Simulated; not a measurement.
**SiC: response to strain**

Start from SiC (space group P6_3mc, No. 186; a = 3.094 Å, c = 10.129 Å). Axes: x lies along a and z along c of the hexagonal cell.

Strains are applied to the cell and any free atomic positions relax.

Calculations: plane-wave PAW DFT at the PBE level (unnamed code 420 eV), without spin-orbit coupling.

Notes on the quantities. energy relative to the base: free energy F; pressure: mean of the normal stresses, compression positive.

```
change                       band gap  energy relative to the base  smallest direct gap  shortest interatomic distance  pressure
---------------------------  --------  ---------------------------  -------------------  -----------------------------  --------
base                          2.22 eV                   0 meV/atom              3.34 eV                        1.893 Å  0.00 GPa
tensor shear ε_xz = +1.60 %   2.08 eV                            …              3.29 eV                              …  0.04 GPa
tensor shear ε_xz = +0.40 %   2.21 eV                +0.3 meV/atom              3.34 eV                        1.891 Å  0.00 GPa
tensor shear ε_xz = +1.20 %   2.13 eV                +3.0 meV/atom              3.31 eV                        1.887 Å  0.02 GPa
tensor shear ε_xz = +0.80 %   2.17 eV                +1.3 meV/atom              3.33 eV                              …  0.01 GPa
tensor shear ε_xz = +2.00 %   2.02 eV                +8.2 meV/atom              3.26 eV                        1.883 Å  0.06 GPa
```

Q: Some entries are withheld; estimate them.

A: 
- tensor shear ε_xz = +1.60 %, energy relative to the base: +5.3 meV/atom
- tensor shear ε_xz = +1.60 %, shortest interatomic distance: 1.885 Å
- tensor shear ε_xz = +0.80 %, shortest interatomic distance: 1.889 Å

No phonon test of stability was made.
